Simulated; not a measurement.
Base system: KI in the rock salt structure (space group Fm-3m, No. 225; a = 7.181 Å).

(Cell as relaxed with PBE.)

Levels (PAW): PBE (420 eV, no SOC); r2SCAN (500 eV, no spin-orbit coupling).

Each level relaxes its own structure.

```csv
quantity,PBE,r2SCAN
volume per atom,46.29 Å³,___
lattice parameter a,7.181 Å,___
band gap,3.86 eV,___
gap character,direct at Γ,___
electron mass,0.34 mₑ,___
"hole mass (degenerate bands, along [100])","0.51, 2.8, 2.8 mₑ",___
```

### Question
Given the PBE results, estimate those of r2SCAN.

### Answer

- volume per atom, r2SCAN: 44.58 Å³
- lattice parameter a, r2SCAN: 7.092 Å
- band gap, r2SCAN: 4.58 eV
- gap character, r2SCAN: direct at Γ
- electron mass, r2SCAN: 0.34 mₑ
- hole mass (degenerate bands, along [100]), r2SCAN: 0.50, 2.6, 2.6 mₑ

PBE's volume per atom lies 1.71 Å³ above r2SCAN's (3.8 %); PBE's lattice parameter a lies 0.0897 Å above r2SCAN's (1.3 %); PBE's band gap lies 0.726 eV below r2SCAN's; the two agree on the gap character and electron mass. Neither level is exact; r2SCAN is the comparison here, not a measurement.

Spin-orbit coupling, missing from the scalar runs, can matter with I. Masses are band curvatures over ±0.01 Å⁻¹ around the edge. Stability against distortions was not tested.
